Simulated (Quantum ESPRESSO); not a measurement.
# Parameter sweep on BaF3 (P1, 4 atoms in the cell)

```
BaF3
1.0
   -2.12239     2.12239     3.41926
    2.12239    -2.12239     3.41926
    2.12239     2.12239    -3.41926
Ba F
1 3
Direct
  0.99747   0.99614   0.98700
  0.73540   0.23240   0.50743
  0.27120   0.77098   0.50964
  0.49593   0.50048   0.99593
```

Base run A: PBEsol, GBRV 1.5 ultrasoft (PBESOL) pseudopotentials in Quantum ESPRESSO, self-consistent single point.

Its settings: ecutwfc = 40 Ry; ecutrho = 200 Ry; occupations = smearing; smearing = gauss; degauss = 0.019992 Ry; potentials = {Ba: ba_pbesol_v1.uspp.F.UPF, F: f_pbesol_v1.4.uspp.F.UPF}; K_POINTS = automatic 6 6 7 0 0 0; conv_thr = 1e-10 Ry; mixing_beta = 0.3.

The starting cell comes from a database of computed structures (which also holds hypothetical and non-ambient phases and stackings), without a prior relaxation at this level. BaF3 is a hypothetical composition (barium is normally divalent). Its cell holds an odd number of electrons (31), and all runs are without spin polarisation, so a magnetic state was not tried. Its atoms were displaced at random from the sites of space group no. 139.

A dash stands where there is no value to compare (another energy zero or no entropy term, no result, no spin, no clean gap, or a mesh too coarse for one). 

Run A gave: pressure (GPa) -1.57; largest force (eV/Å) 0.333.

Runs:
- B: vdw_corr: default → grimme-d3; dftd3_version: default → 3; dftd3_threebody: default → false [PBEsol-D3(0)]
- C: vdw_corr: default → grimme-d3; dftd3_version: default → 4; dftd3_threebody: default → false [PBEsol-D3(BJ)]
- D: vdw_corr: default → grimme-d3; dftd3_version: default → 4; dftd3_threebody: default → true [PBEsol-D3(BJ) with three-body term]

Problem. What does run C change against A?

Solution. The pressure goes from -1.57 to -2.95 GPa and the largest force stays at 0.333 eV/Å.

Problem. What does run B change against A?

Solution. The pressure goes from -1.57 to -2.28 GPa and the largest force stays at 0.333 eV/Å.

```tsv
run	pressure (GPa)	largest force (eV/Å)	dispersion energy (eV/atom)
A	-1.57	0.333	–
B	-2.28	0.333	-0.072
C	-2.95	0.333	-0.126
D	-2.83	0.333	-0.120
```

Left out of this page: 1 run of the series held back from this collection.
